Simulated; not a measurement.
For TiS2 (P-3m1, No. 164, run in a 9-atom cell three layers thick, with c given per layer; start mp-2156), PBE (PAW) gives:

- lattice parameter a = 3.416 Å
- c axis length = 6.586 Å

What does PBE-D3(BJ) (plane waves, PAW) give for the same quantities?


- lattice constant a: 3.359 Å (decreases by 1.7 %)
- lattice parameter c: 5.519 Å (shrinks by 16 %)

Changes are worked out from the printed values.

Unless a cell is named, each level is at its own relaxed cell (PBE 22.18, PBE-D3(BJ) 17.98 Å³/atom).

Caveats: the relaxation could not lower the start's symmetry, so the cell can be a saddle point above a distorted one (PBE, PBE-D3(BJ)). The program's density-functional and Hartree–Fock values are scalar-relativistic unless marked +SOC, with PAW data made under PBE.

A start named mp-… is a Materials Project structure, which need not be a measured phase.
